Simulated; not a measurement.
## Response to strain in Rb

Start from Rb in the bcc (W type) structure (space group Im-3m, No. 229; relaxed with 0.1 eV smearing).

```xyz
1
Lattice="-2.7856 2.7856 2.7856 2.7856 -2.7856 2.7856 2.7856 2.7856 -2.7856" Properties=species:S:1:pos:R:3 pbc="T T T"
Rb     0.0000     0.0000     0.0000
```

Cartesian axes are those of the cell as printed.

Strains are applied to the cell and any free atomic positions relax; under biaxial strain the out-of-plane vector relaxes too.

Method: PBEsol, no spin-orbit coupling.

```tsv
biaxial strain, plane normal [001], relaxed out of plane (%)	out-of-plane strain (%)
0	0.00
0.5	-0.82
1	?
1.5	-2.34
2	-3.04
2.5	-3.69
3	-4.30
```

Fit ε⊥ = −νε + γε² (strains in %) to the rows shown and predict the withheld row.

Least squares on the printed values gives ν = 1.69 (the biaxial Poisson response) and γ = 0.085 (largest residual 0.00 %); this predicts -1.60 %, and the run gives -1.64 %, 0.04 lower.

Whether these cells are dynamically stable was not tested. The final runs are not spin-polarised.
